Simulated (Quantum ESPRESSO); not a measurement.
Output of a Quantum ESPRESSO run (abridged):

```
     G-vector sticks info
     --------------------
     sticks:   dense  smooth     PW     G-vecs:    dense   smooth      PW
     Sum         703     571    163                28231    20291    3311

     bravais-lattice index     =            4
     lattice parameter (alat)  =       7.1660  a.u.
     unit-cell volume          =     593.6218 (a.u.)^3
     number of atoms/cell      =            3
     number of atomic types    =            2
     number of electrons       =        16.00
     number of Kohn-Sham states=           12
     kinetic-energy cutoff     =      40.0000  Ry
     charge density cutoff     =     200.0000  Ry
     scf convergence threshold =      1.0E-11
     mixing beta               =       0.7000
     number of iterations used =            8  plain     mixing
     Exchange-correlation= SLA  PW   PSX  PSC
                           (   1   4  10   8   0   0   0)

     crystal axes: (cart. coord. in units of alat)
               a(1) = (   1.000000   0.000000   0.000000 )
               a(2) = (  -0.500000   0.866025   0.000000 )
               a(3) = (   0.000000   0.000000   1.862688 )

     reciprocal axes: (cart. coord. in units 2 pi/alat)
               b(1) = (  1.000000  0.577350 -0.000000 )
               b(2) = (  0.000000  1.154701  0.000000 )
               b(3) = (  0.000000 -0.000000  0.536859 )

     ./si_pbesol_v1.uspp.F.UPF
     Pseudo is Ultrasoft + core correction, Zval =  4.0
     Using radial grid of  899 points,  6 beta functions with:
     Q(r) pseudized with  8 coefficients,  rinner =    0.900   0.900   0.900
                                                       0.900   0.900

     ./te_pbesol_v1.uspp.F.UPF
     Pseudo is Ultrasoft + core correction, Zval =  6.0
     Using radial grid of  891 points,  5 beta functions with:
     Q(r) pseudized with  6 coefficients,  rinner =    1.800   1.800   1.800
                                                       1.800   1.800

     atomic species   valence    mass     pseudopotential
     Si                4.00    28.08500     Si( 1.00)
     Te                6.00   127.60000     Te( 1.00)

     12 Sym. Ops., with inversion, found

   Cartesian axes

     site n.     atom                  positions (alat units)
         1        Si     tau(   1) = (   0.0000000   0.0000000   0.0000000  )
         2        Te     tau(   2) = (  -0.0000000   0.5773503   1.4406215  )
         3        Te     tau(   3) = (   0.5000000   0.2886751   0.4220665  )

     number of k points=    35  Gaussian smearing, width (Ry)=  0.0200
                       cart. coord. in units 2pi/alat
        k(    1) = (   0.0000000   0.0000000   0.0000000), wk =   0.0078125
        k(    2) = (   0.0000000   0.0000000   0.1342146), wk =   0.0156250
        k(    3) = (   0.0000000   0.0000000  -0.2684293), wk =   0.0078125
   [... 32 lines left out ...]

     Dense  grid:    28231 G-vectors     FFT dimensions: (  36,  36,  64)

     Smooth grid:    20291 G-vectors     FFT dimensions: (  30,  30,  54)

     Initial potential from superposition of free atoms

     starting charge      15.9989, renormalised to      16.0000

     Self-consistent Calculation

     iteration #  1     ecut=    40.00 Ry     beta= 0.70
     Davidson diagonalization with overlap
     ethr =  1.00E-02,  avg # of iterations =  2.8

     Threshold (ethr) on eigenvalues was too large:
     Diagonalizing with lowered threshold

     Davidson diagonalization with overlap
     ethr =  1.61E-04,  avg # of iterations =  5.1

     total energy              =     -62.41747683 Ry
     estimated scf accuracy    <       0.02959375 Ry

     iteration #  2     ecut=    40.00 Ry     beta= 0.70
     Davidson diagonalization with overlap
     ethr =  1.85E-04,  avg # of iterations =  2.2

     total energy              =     -62.41550846 Ry
     estimated scf accuracy    <       0.04622567 Ry

     iteration #  3     ecut=    40.00 Ry     beta= 0.70
     Davidson diagonalization with overlap
     ethr =  1.85E-04,  avg # of iterations =  2.0

     total energy              =     -62.42583762 Ry
     estimated scf accuracy    <       0.00236676 Ry

   [... 6 blocks of this kind left out ...]

     iteration # 10     ecut=    40.00 Ry     beta= 0.70
     Davidson diagonalization with overlap
     ethr =  2.13E-13,  avg # of iterations =  2.3

     total energy              =     -62.42618810 Ry
     estimated scf accuracy    <          2.5E-11 Ry

     iteration # 11     ecut=    40.00 Ry     beta= 0.70
     Davidson diagonalization with overlap
     ethr =  1.58E-13,  avg # of iterations =  2.0

     End of self-consistent calculation

          k = 0.0000 0.0000 0.0000 (  2565 PWs)   bands (ev):

    -7.8663  -5.8890  -0.7687   4.6903   5.0052   5.0052   5.5428   5.5428
     6.5956   8.7073   8.9731   8.9731

          k = 0.0000 0.0000 0.1342 (  2517 PWs)   bands (ev):

    -7.8356  -5.9785  -0.4587   3.8111   4.9976   4.9976   5.5678   5.5678
     7.0981   8.6284   8.9004   8.9004

   [... 33 blocks of this kind left out ...]

     the Fermi energy is     5.6446 ev

!    total energy              =     -62.42618810 Ry
     estimated scf accuracy    <          4.5E-13 Ry
     smearing contrib. (-TS)   =      -0.00323084 Ry
     internal energy E=F+TS    =     -62.42295726 Ry

     The total energy is F=E-TS. E is the sum of the following terms:
     one-electron contribution =       3.37518930 Ry
     hartree contribution      =       5.59658666 Ry
     xc contribution           =     -32.95722583 Ry
     ewald contribution        =     -38.43750738 Ry

     convergence has been achieved in  11 iterations

     Forces acting on atoms (cartesian axes, Ry/au):

     atom    1 type  1   force =     0.00000000    0.00000000    0.00000000
     atom    2 type  2   force =     0.00000000    0.00000000   -0.00604260
     atom    3 type  2   force =    -0.00000000    0.00000000    0.00604260

     Total force =     0.008546     Total SCF correction =     0.000002

          total   stress  (Ry/bohr**3)                   (kbar)     P=      -10.25
  -0.00011256   0.00000000   0.00000000          -16.56        0.00        0.00
   0.00000000  -0.00011256   0.00000000            0.00      -16.56        0.00
   0.00000000   0.00000000   0.00001606            0.00        0.00        2.36

   JOB DONE.
```

### Question
What input produced this log?

### Answer
Other spellings and defaults could give the same log, and not every line can be read from it. The input that was run (DFT, PBEsol, plane waves, GBRV 1.5 ultrasoft (PBESOL) pseudopotentials):

```fortran
&control
 calculation = 'scf',
 prefix = 'scf',
 outdir = './work',
 pseudo_dir = './',
 tprnfor = .true.,
 tstress = .true.,
/
&system
 ibrav = 4,
 celldm(1) = 7.1660477416,
 celldm(3) = 1.862687941565,
 nat = 3,
 ntyp = 2,
 ecutwfc = 40,
 ecutrho = 200,
 occupations = 'smearing',
 smearing = 'gauss',
 degauss = 0.019992,
/
&electrons
 conv_thr = 1.0e-11,
/
ATOMIC_SPECIES
Si    28.0850  si_pbesol_v1.uspp.F.UPF
Te   127.6000  te_pbesol_v1.uspp.F.UPF
ATOMIC_POSITIONS crystal
Si    0.0000000000    0.0000000000    0.0000000000
Te    0.3333333333    0.6666666667    0.7734100000
Te    0.6666666667    0.3333333333    0.2265900000
K_POINTS automatic
8 8 4  0 0 0
```

The starting cell comes from a database of computed structures (which also holds hypothetical and non-ambient phases and stackings), without a prior relaxation at this level. Its lattice was rescaled by a random factor within 2.5 % of one. The run gives no clean gap (levels at the Fermi energy touch, overlap or are partly filled at this smearing), which alone does not show that the compound is a metal.
